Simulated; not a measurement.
A set of cells, compared by their work function (top / bottom face where they differ).

Cell A: a sheet of composition Ru2 laid out as a (0001) plane of Ru (hcp, P6₃/mmc), 2 atoms, hexagonal cell of 2.72 Å (6.4 Å²), symmetry P-3m1, 2.0 Å thick under 16 Å of vacuum, in-plane vectors held at the crystal's; planes from bottom to top: Ru × 2; all atoms within 0.5 Å of the crystal's sites, so no reconstruction; a model cell; spin state with PBE: run without spin, k-point mesh 20×20×1.
```xyz
2
Lattice="2.7218 0.0000 0.0000 1.3609 2.3571 0.0000 0.0000 0.0000 18.1576" Properties=species:S:1:pos:R:3 pbc="T T T"
Ru     2.7218     1.5714     8.0824
Ru     0.0000     0.0000    10.0752
```

Cell B: a slab of Ru (hcp, P6₃/mmc) cut along (0001), 4 atoms, hexagonal cell of 2.72 Å (6.4 Å²), symmetry P-3m1, 6.3 Å thick under 16 Å of vacuum, in-plane vectors held at the crystal's; planes from bottom to top: Ru × 4; all atoms within 0.5 Å of the crystal's sites, so no reconstruction; spin state with PBE: run without spin, k-point mesh 20×20×1.
```xyz
4
Lattice="2.7218 0.0000 0.0000 1.3609 2.3571 0.0000 0.0000 0.0000 22.4727" Properties=species:S:1:pos:R:3 pbc="T T T"
Ru     2.7218     1.5714     8.0858
Ru     0.0000     0.0000    10.1553
Ru     2.7218     1.5714    12.3174
Ru     0.0000     0.0000    14.3869
```

Cell C: a slab of Ru (hcp, P6₃/mmc) cut along (0001), 8 atoms, hexagonal cell of 2.72 Å (6.4 Å²), symmetry P-3m1, 14.9 Å thick under 16 Å of vacuum, in-plane vectors held at the crystal's; planes from bottom to top: Ru × 8; all atoms within 0.5 Å of the crystal's sites, so no reconstruction; spin state with PBE: run without spin, k-point mesh 20×20×1.
```
CELL_PARAMETERS angstrom
      2.72180     0.00000     0.00000
      1.36090     2.35714     0.00000
      0.00000     0.00000    31.10286
ATOMIC_POSITIONS crystal
  Ru 0.66667 0.66667 0.26066
  Ru 0.00000 0.00000 0.32701
  Ru 0.66667 0.66667 0.39628
  Ru 0.00000 0.00000 0.46552
  Ru 0.66667 0.66667 0.53448
  Ru 0.00000 0.00000 0.60372
  Ru 0.66667 0.66667 0.67299
  Ru 0.00000 0.00000 0.73934
```

Cell D: a slab of Ru (hcp, P6₃/mmc) cut along (0001), 16 atoms, hexagonal cell of 2.72 Å (6.4 Å²), symmetry P-3m1, 32.1 Å thick under 16 Å of vacuum, in-plane vectors held at the crystal's; planes from bottom to top: Ru × 16; all atoms within 0.5 Å of the crystal's sites, so no reconstruction; spin state with PBE: run without spin, k-point mesh 20×20×1.
```
Ru
1.0
    2.72180     0.00000     0.00000
    1.36090     2.35714     0.00000
    0.00000     0.00000    48.36327
Ru
16
Direct
  0.66667   0.66667   0.16855
  0.00000   0.00000   0.21121
  0.66667   0.66667   0.25570
  0.00000   0.00000   0.30031
  0.66667   0.66667   0.34466
  0.00000   0.00000   0.38897
  0.66667   0.66667   0.43343
  0.00000   0.00000   0.47782
  0.66667   0.66667   0.52218
  0.00000   0.00000   0.56657
  0.66667   0.66667   0.61103
  0.00000   0.00000   0.65534
  0.66667   0.66667   0.69969
  0.00000   0.00000   0.74430
  0.66667   0.66667   0.78879
  0.00000   0.00000   0.83145
```

Computed with an electronic-structure code (plane waves, PAW), its PAW set soft_1, cutoff 420 eV, 500 eV for r2SCAN. The structures are at rest with PBE, within the held lattices; other levels are single points on them. Neutral cells; Fermi-Dirac smearing of at most 0.10 eV in the solids, energies taken to zero width. The lattices are those relaxed with PBE or held as stated, so at other levels the solids can be strained, which adds to the spread. The structures are the rest points that the relaxations reached, not proven lowest. No correction for cell size. Spin-orbit coupling is left out. A dispersion term ran beside these levels; it doesn't touch the electrons. Vacuum level less Fermi level; the slabs are metallic.

**Question.** Predict the work function (top / bottom face where they differ) (eV) of each cell with PBE.

**Answer.** 
```json
[
 {"cell": "A", "PBE": "5.01"},
 {"cell": "B", "PBE": "5.00"},
 {"cell": "C", "PBE": "4.99"},
 {"cell": "D", "PBE": "4.99"}
]
```

With PBE the top face's value differs by no more than 0.02 eV between the cells.

**Question.** And at the other levels?

**Answer.** 
```json
[
 {"cell": "A", "r2SCAN": "5.05"},
 {"cell": "B", "r2SCAN": "5.00"},
 {"cell": "C", "r2SCAN": "5.00"},
 {"cell": "D", "r2SCAN": "5.00"}
]
```

With r2SCAN the top face's value differs by no more than 0.05 eV between the cells.

The program is a quantum-chemistry and plane-wave code.
